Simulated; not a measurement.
Take ScAl$_{3}$ in the Cu3Au type structure (space group Pm-3m, No. 221; a = 4.107 Å; relaxed with 0.1 eV smearing) as the base. Axes: x, y, z lie along the cube axes.

(Cell as relaxed with PBE.)

Levels (PAW): PBE (420 eV, no SOC); r2SCAN (500 eV, spin-orbit coupling left out).

Each level relaxes its own structure.

| base | PBE | r2SCAN |
|---|---|---|
| volume per atom | 17.31 Å³ | 17.06 Å³ |
| lattice parameter a | 4.107 Å | 4.087 Å |
| band gap | zero | zero |

Modification: the cell is stretched by 1.66 % along x with no lateral relaxation; the atoms relax in the strained cell.

| quantity | PBE | r2SCAN |
|---|---|---|
| stress (xx, yy, zz, yz, xz, xy; compression positive) | (-2.8, -0.6, -0.6, 0.0, 0.0, 0.0) GPa | (-3.2, -0.6, -0.6, 0.0, 0.0, 0.0) GPa |
| energy relative to the base (free energy F) | +2.6 meV/atom | +2.8 meV/atom |
| shortest interatomic distance | 2.904 Å | 2.890 Å |

PBE's shortest interatomic distance lies 0.014 Å above r2SCAN's (0.5 %). Neither level is exact; r2SCAN is the comparison here, not a measurement.

Whether these cells are dynamically stable was not tested. The final runs are not spin-polarised.
